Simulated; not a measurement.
GaSe: element substitutions

The reference is GaSe in the beta-GaS type structure (space group P6_3/mmc, No. 194; layered, stacked along the Cartesian z axis).

```
GaSe
1.0
    3.70487     0.00000     0.00000
   -1.85243     3.20851     0.00000
    0.00000     0.00000    15.50793
Ga Se
4 4
Cartesian
  0.00000   2.13901   2.67076
  1.85243   1.06950  10.42472
  1.85243   1.06950  12.83718
  0.00000   2.13901   5.08321
  0.00000   2.13901   9.24521
  1.85243   1.06950   1.49125
  1.85243   1.06950   6.26272
  0.00000   2.13901  14.01669
```

Each row replaces one element on all its sites; cell and atoms are relaxed.

Computed with PBEsol-D3(BJ), PAW, 420 eV (without spin-orbit coupling), earlier PAW set.

Candidates:
(a) Ga → As
(b) Se → S
(c) Ga → Ge

For the base:

```
Property              Result
-------------------  -------
Lattice parameter a  3.705 Å
```

Problem. Order them by lattice parameter a, lowest first.

Solution. (a) Ga → As (3.387 Å), (b) Se → S (3.534 Å), (c) Ga → Ge (3.571 Å)

No phonon test of stability was made. As relaxed here, AsSe and GeSe are hypothetical phases, not in the database extracts checked. All final runs are without spin polarisation. AsSe and GeSe changed shape or symmetry markedly on relaxing and may have left the parent's structure type.
